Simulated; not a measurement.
Base system: NbN in the rock salt structure (space group Fm-3m, No. 225; a = 4.422 Å; relaxed with 0.1 eV smearing). Axes: x, y, z lie along the cube axes.

Computed with PBE, spin-orbit coupling left out.

Before the change:

```
Property                                 Value
-----------------------------  ---------------
Space group                    Fm-3m (No. 225)
Shortest interatomic distance          2.211 Å
Band gap                                  zero
```

The change: the cell is compressed by 3.38 % along y with no lateral relaxation; the atoms relax in the strained cell.

Problem. How does this affect the space group?

Solution. The space group changes from Fm-3m (No. 225) to I4/mmm (No. 139).

Problem. Predict the new shortest interatomic distance.

Solution. The shortest interatomic distance drops by 0.075 Å, from 2.211 Å to 2.136 Å.

Problem. What does the calculation give for the stress after the change?

Solution. The stress (xx, yy, zz, yz, xz, xy; compression positive) amounts to (4.9, 27.0, 4.9, 0.0, 0.0, 0.0) GPa.

Problem. What does the calculation give for the band gap after the change?

Solution. The band gap is still zero.

Relaxations keep the symmetry of their start, so a distortion to a lower symmetry or another phase is not found.
